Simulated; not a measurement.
Unnamed-code run on a (111) slab of MgB2 (cut from a parent of space group no. 191; 15 atoms in the cell): self-consistent single point.

Method of the run: PBE, PAW files (plane waves; the unnamed code).

```xyz
15
Lattice="5.2200 0.0000 0.0000 2.6100 3.7781 0.0000 0.0000 0.0000 18.3194" Properties=species:S:1:pos:R:3 pbc="T T T"
Mg     2.3677     0.1382     6.7022
Mg     2.3677     3.3152     8.1065
Mg     4.9777     2.7142     9.5108
Mg     2.3677     2.1132    10.9151
Mg     4.9777     1.5122    12.3194
B      6.7177     2.3277     6.0000
B      3.2377     2.3277     6.0000
B      4.1077     1.7267     7.4043
B      5.8477     1.7267     7.4043
B      1.4977     1.1257     8.8086
B      3.2377     1.1257     8.8086
B      4.1077     0.5247    10.2129
B      0.6277     0.5247    10.2129
B      4.1077     3.7017    11.6172
B      5.8477     3.7017    11.6172
```

Reference input (self-consistent single point, DFT, PBE, plane waves, PAW files): kpoints.mp_grid.grid = 5 5 1; hamiltonian.xc = pbe; hamiltonian.pseudopotentials = {kind: paw} (the program's default PAW files); scf.occupations.method = gaussian; scf.occupations.width = 0.1 eV. This run's input differs from it in these lines:

Unnamed-code input:
```diff
@@ -23,3 +23,3 @@
 kpoints:
-  mp_grid: { grid: [5, 5, 1] }
+  mp_grid: { grid: [6, 6, 1] }
 hamiltonian:
```

The program printed (abridged):

```
SCF iter   1: F=—  HF=-11183.994536 eV  |F-HF|=—  |Δ(HF+E_count)|=         —  Δρ=5.88e-2  dr2=4.07e1  ethr=3.10e-3  ⟨swp⟩=8.5  Hψ=3503  notcnv=0  defer=30
all-band conjugate gradients solve this SCF's bands
preconditioner: auto → LDOS
SCF iter   2: F=—  HF=-11173.890555 eV  |F-HF|=—  |Δ(HF+E_count)|=    1.01e1  Δρ=2.88e-2  dr2=3.63e0  ethr=3.10e-3  ⟨swp⟩=4.1  Hψ=1722  notcnv=0  defer=109
   [... lines left out ...]
SCF iter   8: F=—  HF=-11173.165919 eV  |F-HF|=—  |Δ(HF+E_count)|=   9.18e-5  Δρ=9.78e-5  dr2=1.32e-4  ethr=1.21e-6  ⟨swp⟩=2.0  Hψ=803  notcnv=0  defer=105
SCF iter   9: F=—  HF=-11173.165922 eV  |F-HF|=—  |Δ(HF+E_count)|=   2.40e-6  Δρ=3.02e-5  dr2=5.64e-6  ethr=1.65e-7  ⟨swp⟩=2.2  Hψ=779  notcnv=0  defer=105
SCF iter  10: F=—  HF=-11173.165801 eV  |F-HF|=—  |Δ(HF+E_count)|=   1.21e-4  Δρ=1.18e-5  dr2=8.68e-7  ethr=7.05e-9  ⟨swp⟩=2.0  Hψ=966  notcnv=0  defer=105
SCF iter  11: F=-11173.165801 eV  HF=-11173.165801 eV  |F-HF|=3.34e-8  |Δ(HF+E_count)|=   3.86e-7  Δρ=2.92e-6  dr2=8.13e-8  ethr=1.25e-10  ⟨swp⟩=22.6  Hψ=5467  notcnv=0
SCF 1 converged in 11 iterations: F = -11173.165801 eV  dr2 = 8.13e-8
Free energy (F): -11173.165801 eV
Internal energy: -11173.135812 eV  (E = F + TS)
E sigma→0 (E₀):  -11173.150806 eV
Entropy (-TS):   -0.029989 eV (-1.999 meV/atom)
Fermi energy:    1.116406 eV
--- Forces (eV/Å), atoms counted from 1 ---
  atom   1  Mg     0.00000000     0.06483637    -0.83708621
  atom   2  Mg     0.00000000     0.12644127    -0.19611804
  atom   3  Mg     0.00000000     0.07345401     0.11285463
  atom   4  Mg     0.00000000     0.07279169     0.73584309
  atom   5  Mg     0.00000000    -0.37343385     0.23955767
  atom   6  B      2.42240906    -0.64641183     1.18887457
  atom   7  B     -2.42240906    -0.64641183     1.18887457
  atom   8  B     -0.05064843     0.45817034    -0.92004360
   [... lines left out ...]
  atom  15  B     -1.90149718     0.31208550    -0.53423397
--- Stress (GPa, compression-positive) ---
       -0.140899       0.000000       0.000000
        0.000000       0.860753       1.106166
        0.000000       1.106166      -0.983003
  P = ⅓ Tr σ = -0.0877 GPa (-0.877 kbar)
  The stress holds the Pulay correction. Without it, at fixed plane waves, as pw.x and ABINIT print it: P = -0.1354 GPa
```

The run converged in 11 iterations. Against the reference run the free energy stays essentially unchanged (within 1 meV/atom) and the largest force goes from 2.809 to 2.775 eV/Å.

The starting cell comes from a database of computed structures (which also holds hypothetical and non-ambient phases and stackings), without a prior relaxation at this level. The slab is cut from that crystal, and its faces are unrelaxed. Its lattice was rescaled in the plane by a random factor within 2.5 % of one. Spin polarisation is off, though cut faces can carry moments; the slab shows no gap. The two faces of this cut differ, and no dipole correction was used. Forces in this geometry exceed 1 eV/Å.
